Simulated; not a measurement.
Consider ZnS in the zinc blende structure (space group F-43m, No. 216; a = 5.443 Å). Axes: x, y, z lie along the cube axes.

All numbers come from PBE/PAW, scalar-relativistic without spin-orbit coupling, earlier PAW set.

A first run, uniaxial strain ε_yy = +0.56 %, gives secant values C11 ≈ 96 GPa and C12 ≈ 55 GPa from its stress. A second run applies biaxial strain −1.25 %, plane normal [001], relaxed out of plane.

### Question
What does linear elasticity predict for −ε⊥/ε∥ in the second run, and what does the run give?

### Answer
Linear elasticity: 2 C12/C11 = 1.15. The run gives 1.15; any difference comes from nonlinear terms at these strains and numerical noise.

Whether these cells are dynamically stable was not tested.
